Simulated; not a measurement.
Start from GaN in the zinc blende structure (space group F-43m, No. 216; a = 4.498 Å). Axes: x, y, z lie along the cube axes.

Computed with PBEsol (PAW; 420 eV plane waves; scalar-relativistic without spin-orbit coupling).

Before the change:

| Item | Result |
|---|---|
| Valley order | Γ 1.70 eV; X 3.22 eV |
| Pressure | 0.00 GPa |

Now apply this change: compressive biaxial strain of 1.25 % in the plane normal to [111], as in epitaxy on a mismatched substrate; the out-of-plane cell vector and the atoms relax.

### Question
How does this affect the valley order, out-of-plane strain and pressure?

### Answer
The valley order (the lowest conduction-band minima on the path, energy above the VBM, named in the base's zone) goes from Γ 1.70 eV and X 3.22 eV to Γ 1.77 eV and X 3.17 eV (the three X valleys stay equivalent, since the strain keeps the threefold axis along [111]); the out-of-plane strain is +0.57 %; the pressure (mean of the normal stresses, compression positive) goes from zero to 3.82 GPa.

The levels and masses belong to the bands next to the band gap. Whether these cells are dynamically stable was not tested. This is not the structure that GaN has at room temperature and ambient pressure.
